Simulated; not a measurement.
# Zinc-blende PbS (model structure)

Method: PBE (PAW).

Run with plane-wave cutoff 500 eV, 10×10×10 k mesh, Fermi–Dirac smearing 0.05 eV, scalar-relativistic PAW data made under PBE.

Cell (relaxed at this level):

```cif
data_Pb4S4
_chemical_formula_sum 'Pb4 S4'
_space_group_name_H-M_alt 'F-43m'
_space_group_IT_number 216
_space_group_name_Hall 'F -4 2 3'
_cell_length_a 6.64655
_cell_length_b 6.64655
_cell_length_c 6.64655
_cell_angle_alpha 90.000
_cell_angle_beta 90.000
_cell_angle_gamma 90.000
loop_
_atom_site_label
_atom_site_type_symbol
_atom_site_symmetry_multiplicity
_atom_site_Wyckoff_symbol
_atom_site_fract_x
_atom_site_fract_y
_atom_site_fract_z
_atom_site_occupancy
Pb1 Pb 4 a 0.00000 0.00000 0.00000 1
S1 S 4 d 0.75000 0.75000 0.75000 1
```
(The calculation used a cell of 2 atoms; values per cell refer to that cell.)

```json
{
 "band_gap": "0.89 eV (on the SCF k mesh)"
}
```

Note: the relaxation could raise the start's symmetry but not lower it, so the cell can be a saddle point.

Spin–orbit coupling is not included; with these elements it can move the gap by several tenths of an eV or more.

Static lattice: no zero-point or thermal effects.

A model structure was made by putting elements into a prototype or built by hand; it is no filed structure, need not be a known phase, and can be a saddle point held by its symmetry.

The program is an electronic-structure code.
